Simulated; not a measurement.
AlAs (Imm2), the program with PBEsol with spin-orbit coupling, rigid bands: Condition of this run: uniaxial stress along [110] of -1 GPa (compression positive) (the target of the relaxation). band gap 1.19 eV, N_c = 7.32e18 cm⁻³ and N_v = 1.21e19 cm⁻³ at 300 K, conductivity masses along z (a = (0.01, 2.85, 2.82) Å; b = (2.85, 0.01, 2.82) Å; c = (2.86, 2.86, 0.00) Å) of 0.559 mₑ (electrons) and 0.557 mₑ (holes). Take k_BT = 0.02585 eV.

Task: What thermal injection velocity √(2k_BT/πm) limits a ballistic channel along the direction named?

Result: 7.20e6 cm/s for electrons and 7.21e6 cm/s for holes, a ratio of √(m_h/m_e) = 0.998, for dilute carriers.

Task: Find the intrinsic carrier density and the intrinsic Fermi level.

Result: n_i = √(N_c N_v) exp(−E_g/2k_BT) = 9.41e18 × exp(−23.02) = 9.5e8 cm⁻³. The level lies (k_BT/2) ln(N_v/N_c) = 6 meV from mid-gap (positive towards the conduction band). Each 0.1 eV added to the gap lowers n_i by a factor of 6.9.

Task: A film of it is 8 nm thick, with its normal along the direction named. Estimate the confinement energies in an infinite well.

Result: ħ²π²/(2m t²) = 0.376 eV·nm²/(m/mₑ × t²) gives 10.5 meV for electrons and 10.5 meV for holes, so the gap would widen to about 1.21 eV. Finite barriers and nonparabolic bands lower this, and with several valleys or bands the heaviest mass along the normal sets the lowest level, not this average.

Rigid, parabolic bands with the computed gap. PBEsol puts the gap of AlAs well below the measured one, so the real intrinsic density is many orders of magnitude lower; masses take one relaxation time for all states.
